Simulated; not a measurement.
A structure of TaSe2 on WTe2 (WTe2 trigonal-prismatic (1H), a metastable form; TaSe2 trigonal-prismatic (1H); facing atoms over hollows or bridges; layers strained to one cell) off equilibrium:

```xyz
6
Lattice="3.5102 0.0000 0.0000 -1.7551 3.0399 0.0000 0.0000 0.0000 28.0800" Properties=species:S:1:pos:R:3 pbc="T T T"
Te     1.7551     1.0133     9.0000
W      0.0000     2.0266    10.8100
Te     1.7551     1.0133    12.6200
Se     0.0000     2.0266    15.7200
Ta     0.0000     0.0000    17.4000
Se     0.0000     2.0266    19.0800
```

Calculation: PBE+D3(BJ) (plane waves to 420 eV, PAW). Spin–orbit coupling is left out; the runs are not spin-polarised. Its k-point mesh 15×15×1, Fermi–Dirac width 0.05 eV. A dipole correction is on.

Problem. What forces act on the atoms (eV/Å, in the order given)?

Solution. 
| atom | Fx | Fy | Fz |
|---|---|---|---|
| Te1 | 0.000 | 0.000 | -0.199 |
| W2 | 0.000 | 0.000 | 0.001 |
| Te3 | 0.000 | 0.000 | 0.248 |
| Se4 | 0.000 | 0.000 | 0.388 |
| Ta5 | 0.000 | 0.000 | -0.143 |
| Se6 | 0.000 | 0.000 | -0.295 |
